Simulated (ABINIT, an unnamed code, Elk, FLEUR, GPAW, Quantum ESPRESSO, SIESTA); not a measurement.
## Code comparison for BN (F-43m, 2 atoms in the cell)

Self-consistent single point.

```
BN
1.0
    0.00000     1.79251     1.79251
    1.79251     0.00000     1.79251
    1.79251     1.79251     0.00000
B N
1 1
Direct
  0.00000   0.00000   0.00000
  0.75000   0.75000   0.75000
```

Shared settings, as the unnamed code writes them: kpoints.mp_grid.grid = 6 6 6; scf.occupations.method = fixed. Potentials and cutoffs stand in the table.

```csv
code,model,gap on the mesh (eV),cutoff
GPAW,"PBE, GPAW PAW datasets PBE (gpaw-data 1.0.1)",4.496,900 eV
ABINIT,"PBE, norm-conserving pseudopotentials (PseudoDojo nc-sr-05 PBE standard)",4.563,42 Ha
Elk,"PBE, all-electron FP-LAPW, Elk's shipped species files, default APW+lo basis",4.503,default
FLEUR,"PBE, all-electron FLAPW (FLEUR), scalar-relativistic valence",4.520,Kmax 4.4 1/bohr
SIESTA,"GGA PBE, numerical atomic orbitals DZP, PseudoDojo PBE standard norm-conserving potentials (rewritten from UPF to PSML)",4.585,grid 400 Ry
Quantum ESPRESSO,"PBE, GBRV 1.5 ultrasoft (PBE) pseudopotentials",4.500,40 Ry
unnamed code,"PBE, PAW files",4.490,420 eV
```

Gaps are read on the mesh.

The spread over the programs that give each value: gap on the mesh within 0.095 eV.

SIESTA uses small atom-centred bases, whose incompleteness enters pressures, forces and empty levels differently from a plane-wave cutoff. Elk and FLEUR treat all electrons, but the usual bases taken here (sphere radii, linearisation, local orbitals, empty states) were not tested for convergence, so the values are no reference for the others. In the pressure, SIESTA (by 2.28) lies more than 1 GPa from the median of the plane-wave programs.

On the base mesh (13 13 13) the same programs gave: the unnamed code pressure 12.18 GPa (at fixed plane waves, as Quantum ESPRESSO and ABINIT print it; 12.80 GPa with the Pulay correction), gap on the mesh 4.568 eV; Quantum ESPRESSO pressure 12.88 GPa, gap on the mesh 4.578 eV; ABINIT pressure 12.63 GPa, gap on the mesh 4.641 eV; GPAW gap on the mesh 4.574 eV; Elk gap on the mesh 4.582 eV; FLEUR gap on the mesh 4.598 eV; SIESTA pressure 14.93 GPa, gap on the mesh 4.664 eV.

The gaps on the base mesh are too high, though that mesh is denser: an odd mesh centred on Γ misses X, where the conduction band minimum of zincblende BN lies. The 6 6 6 mesh holds both Γ, with the valence band maximum, and X, so the table's gaps are the ones to compare.

The starting cell comes from a database of computed structures (which also holds hypothetical and non-ambient phases and stackings), without a prior relaxation at this level. Its lattice was rescaled by a random factor within 2.5 % of one.

Left out of this page: CP2K (on another mesh).

Keys are those of the unnamed code.
